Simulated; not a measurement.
Zr-slab (1×1) on MoSe2 (1×1), started at parallel, no shift (MoSe2 trigonal-prismatic (1H); facing atoms over hollows or bridges; layers strained to one cell); the local minimum reached from a spacing of 2.9 Å, and another start can end elsewhere

Methods: PBE+D3(BJ) (plane waves to 420 eV, PAW); PBE (plane waves to 420 eV, PAW); r2SCAN (plane waves to 500 eV, PAW). Geometries and values that name no level are of the first. Spin–orbit coupling is left out; the runs are not spin-polarised. Its k-point mesh 15×15×1, Fermi–Dirac width 0.05 eV. A dipole correction is on.

The gap between facing atomic planes is 1.98 Å and the step of the vacuum level across the stack (top less bottom) is -0.05 eV. The in-plane strain of Zr-slab against the same thin slab relaxed alone is +4.2 % and the interaction energy of the frozen layers is -168.3 meV/Å². The interaction energy without the D3 term at this geometry is -98.3 meV/Å² and the interaction energy at r2SCAN, without a dispersion term, at this geometry is -118.6 meV/Å². The spacing and interaction energy when relaxed at plain PBE is 2.0 Å and -103.3 meV/Å². The work functions of the lower and upper faces is 4.20 and 4.15 eV and the estimate of the barrier from a rigid shift of the sheet's edges is withheld, since binding this strong or this close can mix the sheet's bands with the metal's. The work function of the free Zr-slab face is 4.14 eV. The electron barrier by the Schottky–Mott rule, from the layers frozen as in the stack is 0.38 eV.

```xyz
7
Lattice="3.2823 0.0000 0.0000 -1.6411 2.8425 0.0000 0.0000 0.0000 31.9200" Properties=species:S:1:pos:R:3 pbc="T T T"
Se     1.6411     0.9475     9.5206
Mo     0.0000     1.8950    11.1870
Se     1.6411     0.9475    12.9563
Zr     0.0000     1.8950    14.9398
Zr     1.6411     0.9475    17.3972
Zr     0.0000     1.8950    19.9789
Zr     1.6411     0.9475    22.3503
```
